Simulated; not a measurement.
The starting structures come from a database of crystals and need not be the phases stable at ambient conditions.

 Where the default PAW files enter, the runs use the earlier of the program's two default sets.

Consider the following.

```
SnO2
1.0
    5.17526     0.00000     0.00000
    0.00000     7.31892     0.00000
    0.00000     3.65946     3.65946
Sn O
4 8
Direct
  0.50000   0.00000   0.50000
  0.00000   0.50000   0.00000
  0.50000   0.50000   0.50000
  0.00000   0.00000   0.00000
  0.16110   0.66110   0.50000
  0.83890   0.33890   0.50000
  0.66110   0.83890   0.00000
  0.33890   0.16110   0.00000
  0.83890   0.16110   0.17780
  0.16110   0.83890   0.82220
  0.33890   0.33890   0.32220
  0.66110   0.66110   0.67780
```

Space group of this cell: Pa-3. The cell is taken as given; by r2SCAN its mean pressure is -9.1 GPa.

Calculation: r2SCAN (plane waves, PAW).

The current runs along the normal of the first two printed vectors; no spin-orbit coupling. Scaled by the factor s: the length along the current (ions clamped). The meshes follow the cell: 6×6×8 and 6×4 across at s = 0.97, 8×8×8 and 6×4 across at s = 1.00, 6×6×8 and 6×4 across at s = 1.03.

```tsv
s	mean pressure (GPa)	slowest mid-gap decay constant κ (1/Å)
0.97	-2.8	0.134
1.00	-9.1	0.115
1.03	-14.1	?
```

Q: Take the slope of the slowest mid-gap decay constant κ against ln s from the two given rows, extrapolate to s = 1.03, and say what the run there gives.

A: Slope = (0.134 − 0.115) / ln 0.97 = -0.624 1/Å. The line gives 0.115 + (-0.624) × ln 1.03 = 0.097 1/Å. The run gives 0.097 1/Å, as the line does.
